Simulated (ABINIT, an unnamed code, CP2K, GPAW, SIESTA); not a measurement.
# Na2S (Fm-3m, 3 atoms in the cell) computed with different codes at matched settings

Band-structure calculation.

```xyz
3
Lattice="0.0000 3.3321 3.3321 3.3321 0.0000 3.3321 3.3321 3.3321 0.0000" Properties=species:S:1:pos:R:3 pbc="T T T"
Na     1.6661     1.6661     1.6661
Na     4.9982     4.9982     4.9982
S      0.0000     0.0000     0.0000
```

Shared settings, as the unnamed code writes them: kpoints.mp_grid.grid = 6 6 6; scf.occupations.method = fermi_dirac; scf.occupations.width = 0.02 eV. Potentials and cutoffs stand in the table.

| code | model | gap along the path (eV) | smallest direct gap (eV) | cutoff |
|---|---|---|---|---|
| unnamed code | PBE, default PAW files | 2.31 | 2.31 | default |
| GPAW | PBE, GPAW PAW datasets PBE (gpaw-data 1.0.1) | 2.32 | 2.32 | 800 eV |
| SIESTA | GGA PBE, numerical atomic orbitals DZP, PseudoDojo PBE standard norm-conserving potentials (rewritten from UPF to PSML) | 2.30 | 2.30 | grid 400 Ry |
| CP2K | PBE, GPW, DZVP-MOLOPT-SR-GTH basis, GTH-PBE potentials (GTH_POTENTIALS) | 2.22 | 2.22 | grid 950 Ry |
| ABINIT | PBE, norm-conserving pseudopotentials (PseudoDojo nc-sr-05 PBE standard) | 2.31 | 2.31 | 44 Ha |

The spread over the programs that give each value: gap along the path within 0.10 eV; smallest direct gap within 0.10 eV.

SIESTA and CP2K use small atom-centred bases, whose incompleteness enters pressures, forces and empty levels differently from a plane-wave cutoff.

The starting cell has typed, rounded lattice constants, without a prior relaxation at this level. Its lattice was rescaled by a random factor within 2.5 % of one.

Left out of this page: Quantum ESPRESSO and Elk (not drawn, or without a comparable value).

Keys are those of the unnamed code.
